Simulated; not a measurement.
Structure of liquid or glassy (it is in mid-quench) In$_{6}$Ga$_{12}$Zn$_{6}$O$_{33}$ (periodic cell): The frame is taken from the quench, at a set temperature of 1035 K (mean kinetic temperature of the ramp that ends there 1238 K), run with the CHGNet potential and a short-range wall. O atoms were pushed apart under 1.9 Å during the dynamics, to hinder bonds among them. The volume is set by the preparation, not predicted. It is a model cell: composition and starting density were chosen by hand, and all elements were melted together. The stretch lasted under a few ps.

```xyz
57
Lattice="8.8918 0.0000 0.0000 0.0000 8.8918 0.0000 0.0000 0.0000 8.8918" Properties=species:S:1:pos:R:3 pbc="T T T"
In     5.0138     3.6049     2.2742
In     2.5123     6.9774     0.4799
In     0.1493     5.0720     3.3228
In     3.8765     6.5939     3.5445
In     8.8058     5.1156     6.8133
In     1.8365     7.4528     6.2496
Ga     1.0691     1.1377     8.5952
Ga     7.3869     2.7484     7.9619
Ga     5.9238     5.4959     8.8888
Ga     1.6974     2.2891     2.4296
Ga     2.7892     3.9821     8.4336
Ga     5.5378     0.5880     1.0202
Ga     2.7605     4.2212     4.8488
Ga     6.0689     4.1248     5.0797
Ga     4.0077     1.8597     6.7869
Ga     7.9053     7.9560     8.2367
Ga     6.3827     7.2018     2.2052
Ga     0.7128     1.8312     5.4307
Zn     7.1573     7.1448     5.0871
Zn     4.8210     7.9713     7.0717
Zn     0.8455     8.3210     3.1147
Zn     3.7607     0.6451     3.8733
Zn     6.7285     1.1982     5.6151
Zn     7.7016     1.9919     2.3418
O      0.3319     3.4983     2.2042
O      1.8809     0.9615     6.7994
O      4.9358     0.6180     5.9333
O      4.4846     7.6808     1.6591
O      1.6426     5.6303     5.1286
O      7.5881     5.1960     4.9725
O      0.8467     8.1374     8.6992
O      5.6277     7.7476     3.8422
O      8.6859     7.1531     6.5595
O      6.4668     2.4575     0.9520
O      0.7996     0.8375     1.7110
O      4.4549     1.3697     2.3523
O      3.0608     3.5151     6.7199
O      5.9936     3.0075     6.6116
O      2.0411     6.8519     2.3838
O      8.4414     0.6901     4.5266
O      4.3840     4.5119     0.1089
O      4.8469     0.8056     8.2138
O      6.3304     7.0060     7.7671
O      7.4447     4.6161     8.3128
O      2.2667     2.2492     4.3349
O      4.5933     5.0234     5.0250
O      1.3999     5.1120     8.3805
O      2.9018     4.2826     2.9452
O      2.7025     8.2980     4.5829
O      0.0705     3.0894     6.4899
O      8.0691     1.0151     7.8027
O      6.3120     2.8088     3.5460
O      5.9833     5.4013     1.8260
O      8.1214     6.9755     3.0850
O      7.0638     8.6427     1.0865
O      2.3530     2.3887     0.5304
O      3.3703     6.9553     7.5494
```

Calculation: PBE, scalar-relativistic without spin-orbit coupling (plane waves to 420 eV, PAW). Sampling: the zone centre alone; Fermi-Dirac width 0.1 eV; no spin polarisation.

What static pressure (without the ions' kinetic part) does the frame have on this sampling and cutoff?

4.35 GPa

Which atoms bear the largest forces, and how large is the r.m.s. force component?

Ga12 (4.65 eV/Å along [-0.84, 0.52, -0.14]), O27 (4.18 eV/Å along [0.13, -0.24, -0.96]), O52 (3.90 eV/Å along [0.31, 0.17, 0.94]), In1 (3.42 eV/Å along [-0.70, -0.27, -0.66]), O55 (3.29 eV/Å along [0.65, -0.75, 0.12]), Ga14 (3.25 eV/Å along [0.72, -0.69, -0.01]), O46 (3.07 eV/Å along [-0.79, 0.53, -0.31]), O37 (3.04 eV/Å along [0.30, -0.55, -0.78]). The r.m.s. component is 1.15 eV/Å.
